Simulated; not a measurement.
Candidates (primitive cells; geometry: cell and atoms relaxed with PBEsol):
A. CaF$_{2}$ (Fm-3m), a = 3.8329 Å, b = 3.8329 Å, c = 3.8329 Å, α = 60.00°, β = 60.00°, γ = 60.00°
B. Rb2S (Fm-3m), a = 5.426 Å, b = 5.426 Å, c = 5.426 Å, α = 60.00°, β = 60.00°, γ = 60.00°
C. Li$_{2}$S (Fm-3m), a = 3.999 Å, b = 3.999 Å, c = 3.999 Å, α = 60.00°, β = 60.00°, γ = 60.00°

Problem. Order them by band gap (lowest first) at the level r2SCAN, rigid bands.

Solution. B (2.44 eV), C (3.86 eV), A (8.10 eV)

Spin-orbit coupling is left out.

Formula and space group known from diffraction (Crystallography Open Database), not checked to be the room-temperature form: Li2S (Fm-3m), Rb2S (Fm-3m).
